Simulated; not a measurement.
**BN: uniaxial strain ε_zz = +2.00 %**

Take BN in the zinc blende structure (space group F-43m, No. 216; a = 3.625 Å) as the base. Axes: x, y, z lie along the cube axes.

Now apply this change: uniaxial strain ε_zz = +2.00 %, all other strain components held at zero, atoms relaxed at fixed cell.

All numbers come from Kohn–Sham DFT with the PBE functional, run with PAW and 420 eV plane waves, spin-orbit coupling left out. Γ-centred 16×16×16 mesh, Fermi–Dirac width 0.05 eV.

The volume per atom rises by 0.12 Å³ to 6.07 Å³ and the space group becomes I-4m2 (No. 119) (base: F-43m (No. 216)). The shortest interatomic distance increases by 0.0105 Å to 1.580 Å and the energy rises by 5.7 meV/atom. The band gap falls by 0.197 eV (4.46 eV → 4.27 eV) and the gap character is indirect, Γ → X. The smallest direct gap drops by 0.20 eV, from 8.79 eV to 8.59 eV and the electron mass is still 0.91 mₑ along k, 0.30 mₑ across (at X). The valence-band top at Γ (three highest levels, from the VBM) changes from 0.00, 0.00, 0.00 eV to 0.00, 0.00, -0.20 eV and the valley order (the lowest conduction-band minima on the path, energy above the VBM, named in the base's zone) goes from X along ⟨100⟩ 4.46 eV to X along [010] 4.27 eV; X along [001] 4.60 eV. The stress (xx, yy, zz, yz, xz, xy; compression positive) amounts to (-3.03, -3.03, -15.21, 0.00, 0.00, 0.00) GPa.

Final structure:

```xyz
2
Lattice="0.0000 1.8123 1.8486 1.8123 0.0000 1.8486 1.8123 1.8123 0.0000" Properties=species:S:1:pos:R:3 pbc="T T T"
B      0.0000     0.0000     0.0000
N      0.9062     0.9062     0.9243
```

Masses are band curvatures over ±0.01 Å⁻¹ around the edge. Along k means along the line from Γ to the band edge. Whether these cells are dynamically stable was not tested. k-point labels follow each cell's own Brillouin zone.
